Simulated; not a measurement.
This concerns the surface energy of the Ru(0001) slab, the mean of its two faces. Reaction: 16 Ru (hcp) → cell A.

A: a slab of Ru (hcp, P6₃/mmc) cut along (0001), 16 atoms, hexagonal cell of 2.72 Å (6.4 Å²), symmetry P-3m1, 32.1 Å thick under 16 Å of vacuum, in-plane vectors held at the crystal's; planes from bottom to top: Ru × 16; all atoms within 0.5 Å of the crystal's sites, so no reconstruction; spin state with PBE: run without spin.

Method: PAW, neutral cells at 0 K with nuclei at rest, on structures from PBE. The program runs with its PAW set soft_1. Other levels take these structures. The lattices are those relaxed with PBE, so at other levels the solids can be strained, which adds to the spread. A dispersion term was computed beside PBE (D3(BJ)) and r2SCAN (D4) only, and is taken off here, so no level includes one.

Measured surface energy, not of this face alone: 3.04 J/m² (estimated from liquid surface tension; average face; as tabulated in arXiv:1906.07467). It is no value for one ideal face, so it sets the scale and ranks no level.

Q: What do the levels (PBE, LDA, PBEsol, RPBE, r2SCAN) give beside the measured value?

A: 
```tsv
Method	computed (J/m²)	computed less measured
PBE	2.64	-0.40
LDA	3.20	0.16
PBEsol	3.04	0.00
RPBE	2.40	-0.64
r2SCAN	2.85	-0.19
```

The levels span 0.80 J/m², from RPBE (2.40) to LDA (3.20).
